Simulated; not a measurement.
```
CELL_PARAMETERS angstrom
     13.74789     0.00000     0.00000
     -6.87394    11.90602     0.00000
      0.00000     0.00000    29.70000
ATOMIC_POSITIONS crystal
  S  0.19343 0.64861 0.30287
  S  0.29921 0.91197 0.30215
  S  0.14185 0.01802 0.30018
  S  0.24744 0.28308 0.30138
  S  0.35139 0.54482 0.30287
  S  0.45518 0.80657 0.30287
  S  0.40525 0.17681 0.30227
  S  0.50972 0.43937 0.30286
  S  0.61275 0.70079 0.30215
  S  0.71692 0.96436 0.30138
  S  0.56063 0.07035 0.30286
  S  0.66667 0.33333 0.30329
  S  0.77157 0.59475 0.30227
  S  0.87617 0.85815 0.30018
  S  0.82319 0.22843 0.30227
  S  0.92965 0.49028 0.30286
  S  0.03564 0.75256 0.30138
  S  0.98198 0.12383 0.30018
  S  0.08803 0.38725 0.30215
  Mo 0.17568 0.77219 0.35496
  Mo 0.28066 0.03546 0.35411
  Mo 0.12257 0.14043 0.35274
  Mo 0.22781 0.40348 0.35496
  Mo 0.33333 0.66667 0.35598
  Mo 0.43850 0.92984 0.35565
  Mo 0.38580 0.29853 0.35500
  Mo 0.49134 0.56150 0.35565
  Mo 0.59652 0.82432 0.35496
  Mo 0.70147 0.08728 0.35500
  Mo 0.54369 0.19305 0.35590
  Mo 0.64936 0.45631 0.35590
  Mo 0.75480 0.71934 0.35411
  Mo 0.85957 0.98214 0.35274
  Mo 0.80695 0.35064 0.35590
  Mo 0.91272 0.61420 0.35500
  Mo 0.01786 0.87743 0.35274
  Mo 0.96454 0.24520 0.35411
  Mo 0.07016 0.50866 0.35565
  S  0.19255 0.64978 0.40844
  S  0.29729 0.91350 0.40763
  S  0.13877 0.01780 0.40545
  S  0.24295 0.27829 0.40677
  S  0.35022 0.54277 0.40844
  S  0.45723 0.80745 0.40844
  S  0.40135 0.17480 0.40776
  S  0.50809 0.43819 0.40843
  S  0.61621 0.70271 0.40763
  S  0.72171 0.96466 0.40677
  S  0.56181 0.06990 0.40843
  S  0.66667 0.33333 0.40893
  S  0.77345 0.59865 0.40776
  S  0.87903 0.86123 0.40545
  S  0.82520 0.22655 0.40776
  S  0.93010 0.49191 0.40843
  S  0.03534 0.75705 0.40677
  S  0.98220 0.12097 0.40545
  S  0.08650 0.38379 0.40763
  Se 0.99946 0.66544 0.51573
  Se 0.16742 0.99952 0.51665
  Se 0.00048 0.16790 0.51665
  Se 0.16722 0.50060 0.51529
  Se 0.33338 0.83278 0.51529
  Se 0.33456 0.33402 0.51573
  Se 0.49940 0.66662 0.51529
  Se 0.66598 0.00054 0.51573
  Se 0.50071 0.16680 0.51534
  Se 0.66609 0.49929 0.51534
  Se 0.83210 0.83258 0.51665
  Se 0.83320 0.33391 0.51534
  In 0.00010 0.49932 0.56024
  In 0.16676 0.83174 0.56036
  In 0.00000 0.00000 0.56051
  In 0.16826 0.33502 0.56036
  In 0.33333 0.66667 0.56023
  In 0.33496 0.16751 0.56035
  In 0.50068 0.50078 0.56024
  In 0.66498 0.83324 0.56036
  In 0.49922 0.99990 0.56024
  In 0.66667 0.33333 0.56026
  In 0.83254 0.66504 0.56035
  In 0.83249 0.16746 0.56035
  In 0.00015 0.49967 0.65426
  In 0.16672 0.83253 0.65431
  In 0.00000 0.00000 0.65434
  In 0.16747 0.33419 0.65431
  In 0.33333 0.66667 0.65427
  In 0.33405 0.16709 0.65430
  In 0.50033 0.50048 0.65426
  In 0.66581 0.83328 0.65431
  In 0.49952 0.99985 0.65426
  In 0.66667 0.33333 0.65429
  In 0.83305 0.66595 0.65430
  In 0.83291 0.16695 0.65430
  Se 0.99982 0.66623 0.69897
  Se 0.16698 0.99986 0.69864
  Se 0.00014 0.16713 0.69864
  Se 0.16684 0.50026 0.69914
  Se 0.33342 0.83316 0.69914
  Se 0.33377 0.33360 0.69897
  Se 0.49974 0.66658 0.69914
  Se 0.66640 0.00018 0.69897
  Se 0.50026 0.16669 0.69909
  Se 0.66642 0.49974 0.69909
  Se 0.83287 0.83302 0.69864
  Se 0.83331 0.33358 0.69909
```

The numbers are results of PBE+D3(BJ) (plane waves to 420 eV, PAW), not measurements. Spin–orbit coupling is left out; the runs are not spin-polarised; PBE gaps are too small against experiment. Its k-point mesh 3×3×1, Fermi–Dirac width 0.01 eV. A dipole correction is on.

### Question
Name the layers and their stacking, and give its binding, gap and band alignment.

### Answer
InSe (√12×√12) on MoS2 (√19×√19), twisted by 173.4° (MoS2 trigonal-prismatic (1H); layers strained to one cell).
```
Quantity                                                                                                           Value
---------------------------------------------------------------------------------------------------  -------------------
step of the vacuum level across the stack (top less bottom)                                                      0.00 eV
in-plane strain of InSe against the same sheet relaxed alone                                                      -1.5 %
interaction energy of the frozen layers                                                                     -20.9 meV/Å²
interaction energy without the D3 term at this geometry                                                      +4.4 meV/Å²
PBE gap over the mesh and listed points off it                                                                   1.54 eV
valence and conduction edges under the vacuum level of the lower face                                   5.69 and 4.15 eV
valence and conduction offsets, upper less lower, from the shift of the potential inside the sheets   -0.15 and -0.08 eV
pair of offsets from the separate layers' vacuum levels                                               -0.12 and -0.05 eV
alignment                                                                                            type II (staggered)
```
The alignment is read from the offsets alone, before the layers' states mix. The stack's own edges don't bear it out: its conduction edge lies at K, as in MoS2 alone, and not at Γ, as in InSe alone, and its highest valence state at Γ is shared about equally by both layers. With offsets this small, mixing between the layers decides where the edges lie.
